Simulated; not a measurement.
Start from BeSe in the zinc blende structure (space group F-43m, No. 216; a = 5.162 Å). Axes: x, y, z lie along the cube axes.

Perturbation: tensile biaxial strain of 2.65 % in the plane normal to [001], as in epitaxy on a mismatched substrate; the out-of-plane cell vector and the atoms relax.

The values are results of plane-wave PAW DFT at the r2SCAN level (unnamed code 500 eV), scalar-relativistic without spin-orbit coupling, not measurements.

Task: Give the band edges at the high-symmetry points of the new zone, measured from its valence-band maximum.

Result: 
```json
[
 {"point": "Γ", "valence edge (eV)": "0.00", "conduction edge (eV)": "4.63"},
 {"point": "X", "valence edge (eV)": "-2.56", "conduction edge (eV)": "3.14"},
 {"point": "P", "valence edge (eV)": "-3.32", "conduction edge (eV)": "6.80"},
 {"point": "N", "valence edge (eV)": "-0.99", "conduction edge (eV)": "4.56"},
 {"point": "M", "valence edge (eV)": "-2.96", "conduction edge (eV)": "2.83"},
 {"point": "S", "valence edge (eV)": "-2.61", "conduction edge (eV)": "3.75"},
 {"point": "S₀", "valence edge (eV)": "-2.61", "conduction edge (eV)": "3.75"},
 {"point": "R", "valence edge (eV)": "-3.30", "conduction edge (eV)": "5.82"},
 {"point": "G", "valence edge (eV)": "-3.30", "conduction edge (eV)": "5.82"}
]
```

The gap is 2.83 eV, indirect, Γ → M.

Stability against distortions was not tested. k-point labels follow each cell's own Brillouin zone.
